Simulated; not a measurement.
## HgF2: stress against strain

HgF2 (fluorite, Fm-3m, 14.160 Å³/atom and stress up to 0.01 GPa in the relaxed cell, cube axes along x, y and z) under a strain ε along a cube axis (axis z), the other axes held. PBEsol in a plane-wave DFT program (PAW, default set), 420 eV, 10×10×10 Γ-centred mesh, Fermi-Dirac smearing 0.05 eV; ions are relaxed, or left where forces stay under 0.02 eV/Å, within the symmetry of each cell. Stress is positive for a compressed cell.

Here s stands for strain and y for stress zz.

| strain (%) | stress zz (GPa) |
|---|---|
| -1.50 | 2.38 |
| -1.00 | 1.57 |
| -0.50 | 0.78 |
| 0.00 | 0.01 |
| 0.50 | -0.75 |
| 1.00 | -1.49 |
| 1.50 | -2.21 |
| 3.00 | ? |

Problem. Using a straight line, estimate the missing y at s = 3.00 from the other rows, showing the fit.

Solution. Means: s 0, y 0.041. About the means, the sum of products is -10.710 and the sum of squares of s is 7.0000; the slope is their ratio. Least squares gives y = 0.041 - 1.5300·s. Residuals (row less fit): 0.044, -0.001, -0.026, -0.031, -0.026, -0.001, 0.044; standard error 0.035 (degrees of freedom: 5). The slope gives the elastic constant C11 = 153 ± 1 GPa (± standard error of the fit, which holds the terms cut off). At the withheld row, y = 0.041 - 1.5300 × 3.0 = -4.549 GPa. The calculation gives -4.30 GPa, 0.249 GPa above the prediction (3.7 % of the range of y in the table once this row is filled in). The row lies outside the fitted rows, so this is an extrapolation. From the scatter of the fitted rows alone, a prediction at this place has a standard error of 0.055 GPa, so the miss is 4.5 times that.

A polynomial of degree 2 through the 12 other runs of the series gives -4.29 there, so most of the miss is curvature that the fit leaves out. The start is a measured cell from the literature; how it stands against other phases or cation orders wasn't checked. Spin-orbit coupling is left out, which can shift these values for the heavy elements here. Rows are the converged runs of the series near zero and its far end, less any whose ions stayed unrelaxed beside relaxed ones; series whose fitted rows scatter by over a few per cent of the range, as at a crossing or softening among them, aren't shown in this form. Most that stay on the fit to the last digits aren't either.
